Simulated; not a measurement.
## Short convergence ladders for Ca₂CoN₂ (I4mm, 5 atoms in the cell)

```
CELL_PARAMETERS angstrom
     -1.76847     1.76847     6.13334
      1.76847    -1.76847     6.13334
      1.76847     1.76847    -6.13334
ATOMIC_POSITIONS crystal
  Ca 0.34871 0.34871 0.00000
  Ca 0.65537 0.65537 0.00000
  Co 0.00000 0.00000 0.00000
  N  0.14401 0.14401 0.00000
  N  0.85599 0.85599 0.00000
```
Moments meant for the start (each program seeds them in its own way; μB, in the order of the atoms Ca Ca Co N N): 0.0 0.0 3.0 0.0 0.0.

Base method: PBEsol, default PAW files made with PBE (plane waves).

Base settings: basis.ecutwfc = 420 eV; kpoints.mp_grid.grid = 5 5 5; hamiltonian.xc = pbesol; hamiltonian.pseudopotentials = {kind: paw} (the program's default PAW files); magnetization.spin_polarized = true; scf.occupations.method = fermi_dirac; scf.occupations.width = 0.1 eV.

The count of work is k-points × plane waves × bands × iterations; it is no time. Core times come from one kind of shared machine, to one figure; runs under 30 s give none.

**The cutoff for other potential files**

Level: DFT, PBEsol, plane waves, harder PAW files (source: dft) made with PBE.

In this ladder: hamiltonian.pseudopotentials = {kind: paw, source: dft}.

The second cell is the first with its lattice scaled by 0.98.

The mesh stays at the base's, so the ladder's end is converged at best in this setting alone.

The first pressure column holds the program's estimate of the finite-basis (Pulay) stress, which hides part of the cutoff error; the other is without it.

Only quantities that move along the ladder and can be compared are tabulated.

| basis.ecutwfc | free energy less the last step's (meV/atom) | energy of the compressed cell less the first (meV/atom) | pressure (GPa) | pressure without the Pulay estimate (GPa) | largest difference of a force vector from the last step's (eV/Å) | count of work / last | core time / last (rough) |
|---|---|---|---|---|---|---|---|
| 405 eV | 2035.58 | 3.36 | -1.92 | -102.99 | 0.469 | 0.11 | – |
| 495 eV | 410.96 | 1.27 | -2.99 | -28.34 | 0.202 | 0.14 | – |
| 630 eV | 34.46 | -3.17 | -3.60 | -6.52 | 0.004 | 0.21 | – |
| 765 eV | 2.28 | -3.18 | -3.61 | -3.84 | 0.003 | 0.27 | 0.3 |
| 900 eV | 0.57 | -3.20 | -3.61 | -3.62 | 0.001 | 0.35 | 0.4 |
| 1080 eV | 0.33 | -3.21 | -3.61 | -3.63 | 0.000 | 0.46 | 0.4 |
| 1350 eV | 0.06 | -3.21 | -3.61 | -3.62 | 0.000 | 0.65 | 0.7 |
| 1800 eV | 0.00 | -3.21 | -3.61 | -3.61 | 0.000 | 1.0 | 1 |

Coarsest basis.ecutwfc that holds the pressure without the Pulay estimate within 0.2 GPa of the last step, with all finer ones: 900 eV, at 0.35 of the last step's count of work and about 0.4 of the last step's time; the step before is off by 0.22 GPa.

Coarsest basis.ecutwfc that holds the free energy within 5 meV/atom of the last step, with all finer ones: 765 eV, at 0.27 of the last step's count of work and about 0.3 of the last step's time; the step before is off by 34 meV/atom.

Coarsest basis.ecutwfc that holds the energy of the compressed cell less the first within 1 meV/atom of the last step, with all finer ones: 630 eV, at 0.21 of the last step's count of work; the step before is off by 4.5 meV/atom.

The energy difference between the two cells stays within 1 meV/atom of the last step's from 630 eV on, the total only from 900 eV on: much of the error is common to both cells and cancels.

At the lowest cutoff the pressure without the Pulay estimate lies 99.4 GPa under the last step's, the usual sign of Pulay stress in an incomplete plane-wave basis.

**The density cutoff**

The mesh stays at the base's, so the ladder's end is converged at best in this setting alone.

Only quantities that move along the ladder and can be compared are tabulated.

```tsv
basis.ecutrho_ratio	free energy less the last step's (meV/atom)	pressure (GPa)
2	-2.75	-3.28
3	-0.05	-3.50
4	0.00	-3.50
5	0.00	-3.50
6	0.00	-3.50
8	0.00	-3.50
10	0.00	-3.50
12	0.00	-3.50
16	0.00	-3.50
```

Coarsest basis.ecutrho_ratio that holds the free energy within 2 meV/atom of the last step, with all finer ones: 3; the step before is off by 2.7 meV/atom.

Coarsest basis.ecutrho_ratio that holds the pressure within 0.1 GPa of the last step, with all finer ones: 3; the step before is off by 0.22 GPa.

**The relaxed cell against the cutoff**

On Ca2CoN2 (I4/mmm, 5 atoms in the cell): atoms on their sites.

In this ladder: relax = cell and atoms.

The mesh stays at the base's, so the ladder's end is converged at best in this setting alone.

Only quantities that move along the ladder and can be compared are tabulated.

| basis.ecutwfc | relaxed volume (Å³/atom) | relaxation steps | core time / last (rough) |
|---|---|---|---|
| 250 eV | 15.047 | 46 | 1 |
| 295 eV | 14.840 | 18 | 0.7 |
| 355 eV | 14.814 | 11 | 0.6 |
| 420 eV | 14.821 | 8 | 0.5 |
| 505 eV | 14.819 | 6 | 0.6 |
| 630 eV | 14.818 | 6 | 0.8 |
| 840 eV | 14.817 | 6 | 1 |

Coarsest basis.ecutwfc that holds the relaxed volume within 0.074 Å³/atom of the last step, with all finer ones: 295 eV; the step before is off by 0.23 Å³/atom.

At the lowest cutoff the cell relaxes to a volume 1.6 % larger than at the highest. The program relaxes on a stress corrected for the finite basis.

On the base run: the starting cell comes from a database of computed structures (which also holds hypothetical and non-ambient phases and stackings), without a prior relaxation at this level. Its lattice was rescaled by up to half a per cent. One atom was moved a little off its site on purpose. With one magnetic atom in the cell only a parallel order is possible. Without a gap this mesh is coarse (it stands for a supercell whose shortest vector is 18 Å).

Left out of this page: 1 run of the series stopped by limits of time or memory.

Keys are those of the program.
